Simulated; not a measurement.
BaS3 (P-42₁m, No. 113)

All values below come from G0W0@PBEsol+SOC (hard PAW, contour deformation, complete-basis limit, spin–orbit shift from PBEsol).

Run with largest k mesh 4×4×6 (not extrapolated in the mesh).

Cell (measured lattice):

Space group P-42₁m (No. 113); a = b = 6.871 Å, c = 4.168 Å, α = β = γ = 90.00°

```csv
atom,site,symmetry,x,y,z
Ba,2a,-4..,0.0000,0.0000,0.0000
S,2c,2.mm,0.0000,0.5000,0.2060
S,4e,..m,0.1797,0.3203,0.4760
```

```yaml
band_gap: 2.65 eV
```

Note: spin–orbit coupling enters as the shift of the gap found with a semilocal functional; cell and atoms aren't relaxed at this level.

It cost very roughly 7 core-hours of CPU time.

The program is a code for electronic structure.
